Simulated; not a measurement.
Ca2ZnN2 (I4/mmm, No. 139) was calculated with r²SCAN (PAW).

Numerical settings: plane-wave cutoff 560 eV, 14×14×14 k mesh, Fermi–Dirac smearing 0.01 eV, scalar-relativistic PAW data made under PBE.

Computed at the level's own relaxed cell.

**Question.** Predict the band gap, lattice parameter a, c axis length and bulk modulus.

**Answer.** 
- band gap = 1.01 eV (on the SCF k mesh)
- lattice parameter a = 3.572 Å
- c axis length = 12.500 Å
- bulk modulus = 86.7 GPa

Note: the bulk modulus is −V dP/dV from two relaxed cells at ±2 % in volume.

Static lattice: no zero-point or thermal effects.
